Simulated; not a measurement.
O on the 1x1 (111) surface of fcc Au (the real clean face reconstructs), one in a 3x3 cell, energies for each (67.4 Å²). Energies are against ½ O2(g), without zero-point or thermal terms; each row is named by its start. No converged result for: 1 more start.

All values below come from PBE (plane waves to 420 eV, PAW).

Slab: 37 atoms, 7.2 Å thick at the start under the adsorbate (thin: gaps and levels are the slab's own); k 4x4x1, smearing 0.1 eV, dipole-corrected; 18 atoms held, the rest relaxed; each run with such symmetry as its start has; spin-polarised, no spin-orbit, no U, no dispersion correction.

A negative adsorption energy means that the adsorbate is more stable on the surface than in its reference. Heights count from the host atoms within 0.3 Å of the top one.

| starting site | E_ads (eV) | height (Å) | nearest host atom (Å) | bonded to | Δ work function (eV) | lateral drift (Å) | moment (μB) |
|---|---|---|---|---|---|---|---|
| top Au | 1.23 | 1.99 | Au 1.93 | Au | 0.86 | 0.0 | 0.6 |
| hollow Au-Au-Au over Au at depth 2.4 Å | 0.15 | 1.21 | Au 2.14 | 3 Au | 0.39 | 0.0 | 0.0 |
| hollow Au-Au-Au over Au at depth 4.8 Å | -0.06 | 1.13 | Au 2.14 | 3 Au | 0.35 | 0.0 | 0.0 |
